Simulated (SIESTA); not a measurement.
Predicting one run from its neighbours: the energy against the mesh, HgTe (R3m, 2 atoms in the cell)

```xyz
2
Lattice="0.0000 3.2138 3.2138 3.2138 0.0000 3.2138 3.2138 3.2138 0.0000" Properties=species:S:1:pos:R:3 pbc="T T T"
Hg     0.0289     0.0289     0.0289
Te     1.6069     1.6069     1.6069
```

Level of theory: GGA PBEsol, numerical atomic orbitals DZP, PseudoDojo PBEsol standard norm-conserving potentials (rewritten from UPF to PSML) (SIESTA 5.4.2).

Base settings: XC.functional = GGA; XC.authors = PBEsol; potentials = PseudoDojo PBEsol standard; PAO.BasisSize = DZP; PAO.EnergyShift = 0.01 Ry; MeshCutoff = 300 Ry; kgrid.MonkhorstPack = 7 7 7; OccupationFunction = FD; ElectronicTemperature = 116.05 K; MaxSCFIterations = 150.

The last step of the ladder, which sets the zero, is kgrid.MonkhorstPack = 19 19 19.

The starting cell has typed, rounded lattice constants, without a prior relaxation at this level. Its lattice was rescaled by up to half a per cent. One atom was moved a little off its site on purpose. Values carry the incompleteness of an atom-centred basis.

In a gapped crystal the sum over the mesh converges exponentially with the size of the supercell that the mesh stands for: ln(ΔF) = a + b·N. Real HgTe is a zero-gap semimetal, but this cell, with one atom displaced and without spin–orbit coupling, has a gap of 0.39 eV on the 7 7 7 mesh.

| kgrid.MonkhorstPack | divisions along the first axis | F less the last step's (meV/atom) | ln of it |
|---|---|---|---|
| 6 6 6 | 6 | 5.15 | 1.639 |
| 7 7 7 | 7 | 2.15 | 0.765 |
| 8 8 8 | 8 | 0.99 | -0.010 |
| 9 9 9 | 9 | ? | ? |
| 10 10 10 | 10 | 0.25 | -1.386 |

Q: Fit the line to the 4 rows given and predict the withheld one.

A: Means: x̄ = 7.7500, ȳ = 0.25200. Σ(x − x̄)(y − ȳ) = -6.563 and Σ(x − x̄)² = 8.750, so b = -0.7501 and a = ȳ − b·x̄ = 6.0653; each further division cuts the miss by a factor of 2.1. The largest residual of the fitted rows is 0.074. At x = 9 the line gives -0.686, that is 0.50 meV/atom. The run gave 0.48 meV/atom, a miss of 0.02 meV/atom (4 %). The table is a window of a longer ladder. The rows were chosen because the form fits them, the withheld one included, so this shows the method and is no test of the form.

Left out of this page: 9 runs of the series outside the window shown, repeating another row's setting, or not comparable.
